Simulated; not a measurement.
Band-edge transport in semiconductors and insulators: GaN (F-43m) under several functionals (unnamed code without spin-orbit coupling). The PBE cell:

```
GaN
1.0
    0.00000     2.27441     2.27441
    2.27441     0.00000     2.27441
    2.27441     2.27441     0.00000
Ga N
1 1
Cartesian
  0.00000   0.00000   0.00000
  3.41162   3.41162   3.41162
```

| Functional | cell relaxed with | volume (Å³/atom) | band gap | electron conductivity mass | hole conductivity mass | Seebeck coefficient, n-type 1e19 cm⁻³ |
|---|---|---|---|---|---|---|
| PBE | PBE | 11.77 | 1.54 eV | 0.154 mₑ | 0.97 mₑ | -92 μV/K |
| PBEsol | PBEsol | 11.38 | 1.70 eV | 0.167 mₑ | 0.94 mₑ | -98 μV/K |
| r2SCAN | PBEsol | 11.38 | ? | ? | ? | ? |

Task: Given the cheaper levels, estimate the r2SCAN row.

Result: 
- r2SCAN, band gap: 2.17 eV
- r2SCAN, electron conductivity mass: 0.182 mₑ
- r2SCAN, hole conductivity mass: 0.93 mₑ
- r2SCAN, Seebeck coefficient, n-type 1e19 cm⁻³: -106 μV/K

For the band gap, PBE gives 1.54 eV and r2SCAN 2.17 eV: PBE lies 29 % below.

The PBE and r2SCAN rows stand on cells whose volumes differ by 3.4 %, so the difference holds the effect of the cell as well as that of the functional.

Masses are for dilute carriers at 300 K, harmonic means over directions unless an axis is named. Seebeck coefficients are for the stated density at 300 K, with one relaxation time for all states and whether or not that doping can be reached. Spin-orbit coupling is left out.

GaN (F-43m) is not the form stable at room temperature and pressure; it is a metastable, high-pressure, high- or low-temperature or hypothetical form.
